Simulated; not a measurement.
A computed series for TaC: response to strain and stress

Base system: TaC in the rock salt structure (space group Fm-3m, No. 225; a = 4.462 Å; relaxed with 0.1 eV smearing). Axes: x, y, z lie along the cube axes.

Atoms relax in every strained cell; under biaxial strain the out-of-plane vector relaxes, under stress the whole cell.

Method: Kohn–Sham DFT with the r2SCAN functional, run with PAW and 500 eV plane waves, no spin-orbit coupling.

Space group under each load: tensor shear ε_xy = −2.13 %: Immm (No. 71); isotropic strain +1.74 %: Fm-3m (No. 225); 5 GPa uniaxial tension along z: I4/mmm (No. 139); biaxial strain −3.51 %, plane normal [001]: I4/mmm (No. 139); 8 GPa uniaxial compression along x: I4/mmm (No. 139)

Only the symmetry that the load breaks is released, and stability is untested.
